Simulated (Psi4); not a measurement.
Psi4 1.11, TPSS/def2-svp: 2,3,3,3-tetrafluoropropene (C=C(F)C(F)(F)F), 9 atoms. The geometry is a generated start, not checked to be a minimum at this level.

| Quantity | Value |
|---|---|
| task | energy |
| method | tpss |
| basis | def2-svp |
| memory | 3 GB |
| maxiter | 100 |
| keys of the molecule block | symmetry c1 |
| scf_type | df (default) |
| e_convergence | 1e-06 (default) |
| d_convergence | 1e-06 (default) |
| dft_radial_points | 75 (default) |
| dft_spherical_points | 302 (default) |
| basis functions | 108 |
| grid points | 192958 |

```xyz
9

C      1.3592    -0.3638    -0.2816
C      0.3727     0.3132     0.2712
F      0.5851     1.3249     1.1264
C     -1.1035     0.0669     0.0370
F     -1.7464    -0.2643     1.1627
F     -1.7225     1.1414    -0.4654
F     -1.2909    -0.9346    -0.8306
H      1.1654    -1.1692    -0.9642
H      2.3810    -0.1145    -0.0555
```

With the defaults (diis = true, scf_initial_accelerator = adiis, damping_percentage = 0, diis_max_vecs = 10, guess = auto, which took SAD) it converges in 10 SCF iterations. One run each on 2 threads, with these changes:
- guess = gwh
- scf_initial_accelerator = none
- diis_max_vecs = 6
- damping_percentage = 60
- scf_initial_accelerator = ediis
- diis = false, scf_initial_accelerator = none, damping_percentage = 60
- guess = core
- guess = modhuckel
- diis_max_vecs = 20

Problem. Which runs fail or end elsewhere than the default run?

Solution. No convergence: diis = false, scf_initial_accelerator = none, damping_percentage = 60 (the run ends without SCF convergence in 100 iterations). The rest reach the solution of the defaults.

```json
[
 {"setting": "the defaults", "SCF iterations": "10", "end": "same solution"},
 {"setting": "diis_max_vecs = 6", "SCF iterations": "10", "end": "same solution"},
 {"setting": "scf_initial_accelerator = ediis", "SCF iterations": "10", "end": "same solution"},
 {"setting": "diis_max_vecs = 20", "SCF iterations": "10", "end": "same solution"},
 {"setting": "scf_initial_accelerator = none", "SCF iterations": "10", "end": "same solution"},
 {"setting": "guess = modhuckel", "SCF iterations": "12", "end": "same solution"},
 {"setting": "guess = core", "SCF iterations": "13", "end": "same solution"},
 {"setting": "guess = gwh", "SCF iterations": "15", "end": "same solution"},
 {"setting": "damping_percentage = 60", "SCF iterations": "69", "end": "same solution"},
 {"setting": "diis = false, scf_initial_accelerator = none, damping_percentage = 60", "SCF iterations": "100", "end": "no convergence"}
]
```
